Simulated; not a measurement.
Run on AlAgSe2 (I-42d, 8 atoms in the cell): dielectric-response calculation.

Computed with LDA (PW92), harder PAW files (source: dft) made with PBE (plane waves).

```
CELL_PARAMETERS angstrom
     -2.97800     2.97800     5.37500
      2.97800    -2.97800     5.37500
      2.97800     2.97800    -5.37500
ATOMIC_POSITIONS crystal
  Ag 0.00000 0.00000 0.00000
  Ag 0.75000 0.25000 0.50000
  Se 0.37500 0.39500 0.52000
  Se 0.60500 0.12500 0.98000
  Se 0.87500 0.85500 0.48000
  Se 0.14500 0.62500 0.02000
  Al 0.50000 0.50000 0.00000
  Al 0.25000 0.75000 0.50000
```

Reference input (self-consistent single point, DFT, LDA (PW92), plane waves, harder PAW files (source: dft) made with PBE): basis.ecutwfc = 900 eV; kpoints.mp_grid.grid = 4 4 4; hamiltonian.xc = lda; hamiltonian.pseudopotentials = {kind: paw, source: dft}; scf.occupations.method = cold; scf.occupations.width = 0.05 eV. This run's input differs from it in these lines:

Input:
```diff
@@ -17,3 +17,3 @@
 kpoints:
-  mp_grid: { grid: [4, 4, 4] }
+  mp_grid: { grid: [3, 3, 3] }
 hamiltonian:
@@ -22,7 +22,4 @@
 scf:
-  occupations: { method: cold, width: 0.05 eV }
-output:
-  forces: true
-  eigenvalues: true
-  stress: true
+  occupations: { method: fixed }
+dielectric: {}
```

Output (repeated stretches shortened):

```
SCF iter   1: F=—  HF=-41292.541041 eV  |F-HF|=—  |Δ(HF+E_count)|=         —  Δρ=3.91e-2  dr2=2.70e0  ethr=3.10e-3  ⟨swp⟩=5.7  Hψ=3231  notcnv=0  defer=143
all-band conjugate gradients solve this SCF's bands
preconditioner: auto → Resta (q_TF=auto, 2.539 Å⁻¹)
SCF iter   2: F=—  HF=-41291.749075 eV  |F-HF|=—  |Δ(HF+E_count)|=   7.92e-1  Δρ=1.92e-2  dr2=5.97e-1  ethr=2.18e-3  ⟨swp⟩=3.7  Hψ=1906  notcnv=0  defer=153
   [... lines left out ...]
SCF iter   8: F=—  HF=-41291.494722 eV  |F-HF|=—  |Δ(HF+E_count)|=   2.58e-5  Δρ=1.18e-5  dr2=2.34e-7  ethr=6.02e-9  ⟨swp⟩=2.0  Hψ=1750  notcnv=0  defer=105
SCF iter   9: F=—  HF=-41291.494722 eV  |F-HF|=—  |Δ(HF+E_count)|=   1.50e-7  Δρ=1.89e-6  dr2=6.47e-9  ethr=1.89e-10  ⟨swp⟩=2.0  Hψ=1253  notcnv=0  defer=105
SCF iter  10: F=—  HF=-41291.494722 eV  |F-HF|=—  |Δ(HF+E_count)|=   2.91e-9  Δρ=3.97e-7  dr2=3.23e-10  ethr=5.22e-12  ⟨swp⟩=2.0  Hψ=1309  notcnv=0  defer=105
SCF iter  11: F=-41291.494722 eV  HF=-41291.494722 eV  |F-HF|=0.00e0  |Δ(HF+E_count)|=  1.60e-10  Δρ=1.08e-7  dr2=2.54e-11  ethr=1.00e-12  ⟨swp⟩=12.5  Hψ=5000  notcnv=0
SCF 1 converged in 11 iterations: F = -41291.494722 eV  dr2 = 2.54e-11
DFPT response loops at Γ: preconditioner auto → Resta (q_TF=auto, 2.539 Å⁻¹)  ε∞=8.6 (no band partly filled) …
── the response to a field on a shifted mesh, of 3×3×3 k-points 0.25 0.25 0.75 of a step off Γ …
Crystal: 8 atoms, lattice volume = 190.672 Å³
k-points: 27 (irreducible under 1 space group operation)
Initial density: handed on by an earlier stage of this run
Initial wavefunctions: pseudopotential atomic-orbital guess (no wavefunctions were taken with the density)
   [... lines left out ...]
WARN: field response: the 3×3×3 k-mesh looks too coarse for the field response at k = (0.0000, 0.0000, 0.0000), direct gap 0.803 eV …
Free energy (F): -41291.494722 eV
Fermi energy:    8.539238 eV
   [... lines left out ...]
         0.13670    2.55910    0.00000
        -0.00000    0.00000    2.46088
    site 7:
         2.55910    0.13670   -0.00000
        -0.13670    2.55910    0.00000
        -0.00000    0.00000    2.46088
  Z* charge neutrality: 1.421e-5 e pre-enforcement
  k-mesh period / interband length: 17.9 Å / 1.97 Å = 9.08 at k = (0.0000, 0.0000, 0.0000), direct gap 0.803 eV — UNDER 14: by this measure the k-mesh is too coarse for the response
```

The two self-consistent calculations, on the plain and on the shifted mesh, took 16 iterations together, 11 of them in the first.

Summary of the result:
- Free energy E − TS (on the zero of these files) = -41291.4947 eV
- Top of the valence band (on the code's own zero) = 8.54 eV
- Gap on the k-point mesh = 0.80 eV
- ε∞ at this k-point mesh, which may be far from converged in small-gap cells (xx, yy, zz) = 7.34, 7.34, 6.84
- Born charges at this mesh (mean of the diagonal, e) = Ag 1.09, Ag 1.09, Se -1.81, Se -1.81, Se -1.81, Se -1.81, Al 2.53, Al 2.53

The starting cell comes from a database of published, mostly measured structures (it also holds non-ambient and calculated ones), without a prior relaxation at this level.

Cost on one core of a shared machine: roughly 4 min.
